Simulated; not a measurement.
Subject: the surface energy of the Pb(111) slab, the mean of its two faces. Reaction: 4 Pb (fcc) → cell A.

Cell A: a slab of Pb (fcc, Fm-3m) cut along (111), 4 atoms, hexagonal cell of 3.51 Å (10.6 Å²), symmetry P-3m1, 8.5 Å thick under 16 Å of vacuum, in-plane vectors held at the crystal's; planes from bottom to top: Pb × 4; all atoms within 0.5 Å of the crystal's sites, so no reconstruction; spin state with PBE: run without spin, k-point mesh 15×15×1.
```xyz
4
Lattice="3.5066 0.0000 0.0000 -1.7533 3.0368 0.0000 0.0000 0.0000 24.5903" Properties=species:S:1:pos:R:3 pbc="T T T"
Pb     0.0000     0.0000     8.0574
Pb     0.0000     2.0246    10.8373
Pb     1.7533     1.0123    13.7530
Pb     0.0000     0.0000    16.5328
```

Reference: Pb (fcc, Fm-3m), 1 atom in the cell, a perfect crystal on lattice vectors that match the other cells', k-point mesh 15×15×16 on the run's own vectors.

Computed with an electronic-structure code (plane waves, PAW), the program's default PAW set, cutoff 420 eV, 500 eV for r2SCAN. The structures are at rest with PBE+D3(BJ), within the held lattices; other levels are single points on them. Neutral cells; Fermi-Dirac smearing of at most 0.10 eV in the solids, energies taken to zero width. The lattices are those relaxed with PBE+D3(BJ), so at other levels the solids can be strained, which adds to the spread. A dispersion term (D3(BJ), or D4 for r2SCAN) was computed beside these levels and is taken off wherever the name lacks it. Nuclei at rest; no vibrational terms. The runs are scalar-relativistic, without spin-orbit coupling. No correction for cell size.

**Question.** What value does r2SCAN+D4 give?

**Answer.** 0.36 J/m², for 4 Pb (fcc) → cell A.

**Question.** What do the other levels give, and how wide is the spread?

**Answer.** 
| Method | value (J/m²) | less r2SCAN+D4 |
|---|---|---|
| PBE+D3(BJ) | 0.49 | 0.13 |
| r2SCAN | 0.26 | -0.10 |

The levels span 0.23 J/m², from r2SCAN (0.26) to PBE+D3(BJ) (0.49).

The program is an electronic-structure code.
